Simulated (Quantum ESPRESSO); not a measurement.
## Input and output of a self-consistent single point for SrZn5 (P6/mmm, 6 atoms in the cell) (Quantum ESPRESSO)

Method of the run: PBEsol, GBRV 1.5 ultrasoft (PBESOL) pseudopotentials (plane waves; Quantum ESPRESSO).

Input:

```fortran
&control
   calculation = 'scf',
   prefix = 'srzn5',
   outdir = './tmp/',
   pseudo_dir = './',
   tprnfor = .true.,
   tstress = .true.,
/
&system
   ibrav = 4,
   celldm(1) = 10.3675860721,
   celldm(3) = 0.765282145971,
   nat = 6,
   ntyp = 2,
   ecutwfc = 50,
   ecutrho = 250,
   occupations = 'smearing',
   smearing = 'fermi-dirac',
   degauss = 0.0073499,
/
&electrons
   conv_thr = 1.0d-9,
   mixing_beta = 0.4,
/
ATOMIC_SPECIES
Sr    87.6200  sr_pbesol_v1.uspp.F.UPF
Zn    65.3800  zn_pbesol_v1.uspp.F.UPF
ATOMIC_POSITIONS angstrom
Sr    0.0000000000    0.0000000000    0.0000000000
Zn    2.7431451407    1.5837555854    0.0000000000
Zn    0.0000000000    3.1675111708    0.0000000000
Zn    2.7431451407    0.0000000000    2.0992800000
Zn    1.3715725704    2.3756333781    2.0992800000
Zn   -1.3715725704    2.3756333781    2.0992800000
K_POINTS automatic
5 5 5  0 0 0
```

Output, abridged:

```
     G-vector sticks info
     --------------------
     sticks:   dense  smooth     PW     G-vecs:    dense   smooth      PW
     Sum        1843    1483    421                49233    35309    5395

     bravais-lattice index     =            4
     lattice parameter (alat)  =      10.3676  a.u.
     unit-cell volume          =     738.5589 (a.u.)^3
     number of atoms/cell      =            6
     number of atomic types    =            2
     number of electrons       =       110.00
     number of Kohn-Sham states=           66
     kinetic-energy cutoff     =      50.0000  Ry
     charge density cutoff     =     250.0000  Ry
     scf convergence threshold =      1.0E-09
     mixing beta               =       0.4000
     number of iterations used =            8  plain     mixing
     Exchange-correlation= SLA  PW   PSX  PSC
                           (   1   4  10   8   0   0   0)

     crystal axes: (cart. coord. in units of alat)
               a(1) = (   1.000000   0.000000   0.000000 )
               a(2) = (  -0.500000   0.866025   0.000000 )
               a(3) = (   0.000000   0.000000   0.765282 )

     reciprocal axes: (cart. coord. in units 2 pi/alat)
               b(1) = (  1.000000  0.577350 -0.000000 )
               b(2) = (  0.000000  1.154701  0.000000 )
               b(3) = (  0.000000 -0.000000  1.306708 )

     ./sr_pbesol_v1.uspp.F.UPF
     Pseudo is Ultrasoft + core correction, Zval = 10.0
     Using radial grid of  883 points,  6 beta functions with:
     Q(r) pseudized with  6 coefficients,  rinner =    1.400   1.400   1.400
                                                       1.400   1.400

     ./zn_pbesol_v1.uspp.F.UPF
     Pseudo is Ultrasoft, Zval = 20.0
     Using radial grid of  943 points,  6 beta functions with:
     Q(r) pseudized with  8 coefficients,  rinner =    1.100   1.100   1.100
                                                       1.100   1.100

     atomic species   valence    mass     pseudopotential
     Sr               10.00    87.62000     Sr( 1.00)
     Zn               20.00    65.38000     Zn( 1.00)

     24 Sym. Ops., with inversion, found

   Cartesian axes

     site n.     atom                  positions (alat units)
         1        Sr     tau(   1) = (   0.0000000   0.0000000   0.0000000  )
         2        Zn     tau(   2) = (   0.5000000   0.2886751   0.0000000  )
         3        Zn     tau(   3) = (   0.0000000   0.5773503   0.0000000  )
         4        Zn     tau(   4) = (   0.5000000   0.0000000   0.3826411  )
         5        Zn     tau(   5) = (   0.2500000   0.4330127   0.3826411  )
         6        Zn     tau(   6) = (  -0.2500000   0.4330127   0.3826411  )

     number of k points=    15  Fermi-Dirac smearing, width (Ry)=  0.0073
                       cart. coord. in units 2pi/alat
        k(    1) = (   0.0000000   0.0000000   0.0000000), wk =   0.0160000
        k(    2) = (   0.0000000   0.0000000   0.2613415), wk =   0.0320000
        k(    3) = (   0.0000000   0.0000000   0.5226830), wk =   0.0320000
   [... 12 lines left out ...]

     Dense  grid:    49233 G-vectors     FFT dimensions: (  54,  54,  40)

     Smooth grid:    35309 G-vectors     FFT dimensions: (  48,  48,  36)

     Initial potential from superposition of free atoms

     starting charge     109.9686, renormalised to     110.0000

     negative rho (up, down):  6.510E-02 0.000E+00

     Self-consistent Calculation

     iteration #  1     ecut=    50.00 Ry     beta= 0.40
     Davidson diagonalization with overlap
     ethr =  1.00E-02,  avg # of iterations =  2.6

     Threshold (ethr) on eigenvalues was too large:
     Diagonalizing with lowered threshold

     Davidson diagonalization with overlap
     ethr =  2.91E-04,  avg # of iterations =  3.3

     negative rho (up, down):  6.572E-02 0.000E+00

     total energy              =   -2376.26739969 Ry
     estimated scf accuracy    <       0.30676884 Ry

     iteration #  2     ecut=    50.00 Ry     beta= 0.40
     Davidson diagonalization with overlap
     ethr =  2.79E-04,  avg # of iterations =  2.0

     negative rho (up, down):  6.600E-02 0.000E+00

     total energy              =   -2376.35206616 Ry
     estimated scf accuracy    <       0.07315674 Ry

     iteration #  3     ecut=    50.00 Ry     beta= 0.40
     Davidson diagonalization with overlap
     ethr =  6.65E-05,  avg # of iterations =  2.3

     negative rho (up, down):  6.676E-02 0.000E+00

     total energy              =   -2376.35960200 Ry
     estimated scf accuracy    <       0.00619333 Ry

   [... 6 blocks of this kind left out ...]

     iteration # 10     ecut=    50.00 Ry     beta= 0.40
     Davidson diagonalization with overlap
     ethr =  1.06E-11,  avg # of iterations =  2.3

     negative rho (up, down):  6.700E-02 0.000E+00

     total energy              =   -2376.36009608 Ry
     estimated scf accuracy    <          9.0E-09 Ry

     iteration # 11     ecut=    50.00 Ry     beta= 0.40
     Davidson diagonalization with overlap
     ethr =  8.17E-12,  avg # of iterations =  2.0

     negative rho (up, down):  6.700E-02 0.000E+00

     End of self-consistent calculation

          k = 0.0000 0.0000 0.0000 (  4379 PWs)   bands (ev):

  -114.3230-114.3229-114.2531-114.2519-114.2519 -68.6344 -68.6344 -68.6339
   -68.6339 -68.6310 -68.6271 -68.5798 -68.5658 -68.5658 -68.5554 -68.5554
   -68.5541 -68.5541 -68.5531 -68.5500 -23.2332  -5.3914  -5.3914  -5.2541
   [... 6 lines left out ...]

          k = 0.0000 0.0000 0.2613 (  4392 PWs)   bands (ev):

  -114.3230-114.3229-114.2531-114.2519-114.2519 -68.6350 -68.6350 -68.6337
   -68.6337 -68.6297 -68.6285 -68.5783 -68.5661 -68.5661 -68.5549 -68.5549
   -68.5543 -68.5540 -68.5540 -68.5501 -23.2309  -5.3856  -5.3856  -5.3105
   [... 6 lines left out ...]

   [... 13 blocks of this kind left out ...]

     the Fermi energy is    11.5955 ev

!    total energy              =   -2376.36009608 Ry
     estimated scf accuracy    <          2.7E-12 Ry
     smearing contrib. (-TS)   =      -0.00723540 Ry
     internal energy E=F+TS    =   -2376.35286069 Ry

     The total energy is F=E-TS. E is the sum of the following terms:
     one-electron contribution =   -2124.04398533 Ry
     hartree contribution      =    1096.38152787 Ry
     xc contribution           =    -226.74755001 Ry
     ewald contribution        =   -1121.94285321 Ry

     convergence has been achieved in  11 iterations

     negative rho (up, down):  6.700E-02 0.000E+00

     Forces acting on atoms (cartesian axes, Ry/au):

     atom    1 type  1   force =     0.00000000    0.00000000    0.00000000
   [... zero for the other atoms too ...]

     Total force =     0.000000     Total SCF correction =     0.000000

     negative rho (up, down):  6.700E-02 0.000E+00
          total   stress  (Ry/bohr**3)                   (kbar)     P=      -17.72
  -0.00012353   0.00000000   0.00000000          -18.17        0.00        0.00
   0.00000000  -0.00012353   0.00000000            0.00      -18.17        0.00
   0.00000000   0.00000000  -0.00011437            0.00        0.00      -16.82

   JOB DONE.
```

The run converged in 11 iterations.

The starting cell comes from a database of computed structures (which also holds hypothetical and non-ambient phases and stackings), without a prior relaxation at this level.

Cost on one core of a shared machine: roughly 60 s.
